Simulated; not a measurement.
Base system: PbS in the rock salt structure (space group Fm-3m, No. 225; a = 6.0089 Å). Axes: x, y, z lie along the cube axes.

Calculations: Kohn–Sham DFT with the PBE functional, run with PAW and 420 eV plane waves, no SOC.

Strains are applied to the cell and any free atomic positions relax.

One change was made to it. Results:

The band gap shrinks by 0.05 eV (0.49 eV → 0.44 eV); the smallest direct gap stays essentially unchanged (0.49 eV against 0.48 eV).

Task: Which change produced these results?
A. tensor shear ε_xy = +1.71 %
B. tensor shear ε_xy = +1.43 %
C. tensor shear ε_xy = +0.57 %

Result: C, tensor shear ε_xy = +0.57 %. For comparison, the band gap in the other runs: tensor shear ε_xy = +1.71 % gives 0.34 eV; tensor shear ε_xy = +1.43 % gives 0.36 eV.

Spin-orbit coupling, missing from the scalar runs, can matter with Pb. Whether these cells are dynamically stable was not tested.
